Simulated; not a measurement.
## Mg2Sn, response to strain

Consider Mg₂Sn (space group Fm-3m, No. 225; a = 6.8176 Å; relaxed with 0.1 eV smearing). Axes: x, y, z lie along the cube axes.

Strains are applied to the cell and any free atomic positions relax; under biaxial strain the out-of-plane vector relaxes too.

Calculations: PBE, scalar-relativistic without spin-orbit coupling.

Notes on the quantities. energy relative to the base: free energy F.

```tsv
biaxial strain, plane normal [001], relaxed out of plane (%)	energy relative to the base (meV/atom)
-3	12.4
-2.5	8.5
-2	5.3
-1.5	3.0
-1	1.3
-0.5	?
0	0.0
```

Fit ΔE = Aε² + Bε³ (ε in %) to the rows shown and predict the withheld row.

Least squares on the printed values gives A = 1.25 and B = -0.041 meV/atom (largest residual 0.0 meV/atom); this predicts 0.3 meV/atom, and the run gives 0.3 meV/atom, in agreement.

Whether these cells are dynamically stable was not tested.
